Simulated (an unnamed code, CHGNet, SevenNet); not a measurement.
## MoS₂ (R3m, No. 160, 3 atoms in the cell; start mp-1434; the layered 3R polytype; the more common 2H polytype has another space group): lattice constant a by level of theory

No measured value is used here.

```tsv
level (code)	value (Å)
CHGNet-r²SCAN	3.185
SevenNet-0	3.190
LDA (unnamed code)	?
PBE (unnamed code)	3.185
PBEsol (unnamed code)	?
PBE-D3(BJ) (unnamed code)	3.153
PBE-D4 (unnamed code)	3.157
r²SCAN (unnamed code)	3.185
r²SCAN-D4 (unnamed code)	3.176
r²SCAN+rVV10 (unnamed code)	3.175
HSE06 (unnamed code)	?
```

**Question.** What belongs in the gaps?

**Answer.** 
- LDA (unnamed code), value (Å): 3.126
- PBEsol (unnamed code), value (Å): 3.143
- HSE06 (unnamed code), value (Å): 3.150

The crystal itself was run without spin with LDA, PBE, PBEsol, PBE-D3(BJ), PBE-D4, r²SCAN, r²SCAN-D4, r²SCAN+rVV10, HSE06; a magnetic state was not tried in these runs. CHGNet-r²SCAN, SevenNet-0, LDA, PBE, PBEsol, PBE-D3(BJ), PBE-D4, r²SCAN, r²SCAN-D4, r²SCAN+rVV10, HSE06: the relaxation could not lower the start's symmetry, so the cell can be a saddle point above a distorted one. The layer stacking length c varies far more between the levels than a does: 18.85 Å with PBEsol, 21.40 Å with SevenNet-0 and 22.16 Å with PBE, which lacks dispersion. K meshes differ between the levels. The unnamed code's density-functional and Hartree–Fock values are scalar-relativistic unless marked +SOC, with PAW data made under PBE.

Machine-learned potentials (CHGNet-r²SCAN, SevenNet-0) are trained on DFT data: a solid inside that data is no test of them.

A start named mp-… is a Materials Project structure, which need not be a measured phase.
